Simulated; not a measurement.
The parent structure is MgS in the rock salt structure (space group Fm-3m, No. 225; a = 5.230 Å). Axes: x, y, z lie along the cube axes.

Level of theory: PBE (PAW, spin-orbit coupling left out), earlier PAW set.

A first run, uniaxial strain ε_yy = −1.13 %, gives secant values C11 ≈ 150 GPa and C12 ≈ 43 GPa from its stress. A second run applies isotropic strain +1.30 %.

Q: What does linear elasticity predict for the bulk modulus −ΔP/(ΔV/V₀) in the second run, and what does the run give?

A: Linear elasticity: (C11 + 2 C12)/3 = 79 GPa. The run gives 67 GPa; any difference comes from nonlinear terms at these strains and numerical noise.

Whether these cells are dynamically stable was not tested.
